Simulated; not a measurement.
MgAl2C2: pressure series

The reference is MgAl$_{2}$C$_{2}$ (space group P-3m1, No. 164; a cell from a computed database, its experimental status unchecked).

```xyz
5
Lattice="3.3911 0.0000 0.0000 -1.6956 2.9368 0.0000 0.0000 0.0000 5.8251" Properties=species:S:1:pos:R:3 pbc="T T T"
Mg     0.0000     0.0000     0.0000
Al     1.6956     0.9789     2.0391
Al     0.0000     1.9579     3.7860
C      0.0000     1.9579     1.5734
C      1.6956     0.9789     4.2517
```

Cell and atoms are relaxed at each pressure.

Calculations: PBE, without spin-orbit coupling.

| P (GPa) | V (Å³/atom) |
|---|---|
| -2.00 | 11.789 |
| -1.00 | 11.694 |
| 3.00 | 11.348 |
| 7.00 | 11.048 |
| 15.00 | 10.545 |
| 30.00 | 9.825 |
| 100.00 | 7.991 |

**Question.** Fit a third-order Birch–Murnaghan equation of state.

**Answer.** Least squares on P(V) = (3B₀/2)[(V₀/V)^(7/3) − (V₀/V)^(5/3)]·[1 + (3/4)(B₀′ − 4)((V₀/V)^(2/3) − 1)] gives V₀ = 11.60 Å³/atom, B₀ = 131 GPa and B₀′ = 3.9.

Load acts through the strain it causes; cell and atoms are relaxed under it. Whether these cells are dynamically stable was not tested. Competing high-pressure phases were not computed.
